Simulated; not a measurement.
A calculation on HfSiO₄ (I4₁/amd, No. 141, 12 atoms in the cell; start COD 9000852) returned lattice constant a 6.583 Å, lattice parameter c 5.966 Å, cohesive energy 7.51 eV/atom.

Problem. Which level of theory produced these numbers?
A. LDA
B. PBE-D3(BJ)
C. r²SCAN
D. PBEsol

Solution. D, PBEsol

The others give: r²SCAN 6.582 Å, 5.971 Å, 7.18 eV/atom; PBE-D3(BJ) 6.607 Å, 5.996 Å, 7.25 eV/atom; LDA 6.523 Å, 5.922 Å, 8.23 eV/atom.

Unless a cell is named, each level is at its own relaxed cell (LDA 10.50, PBE-D3(BJ) 10.91, PBEsol 10.77, r²SCAN 10.78 Å³/atom).

Caveats: the relaxation could not lower the start's symmetry, so the cell can be a saddle point above a distorted one (r²SCAN, PBE-D3(BJ), LDA, PBEsol). The program's density-functional and Hartree–Fock values are scalar-relativistic unless marked +SOC, with PAW data made under PBE.
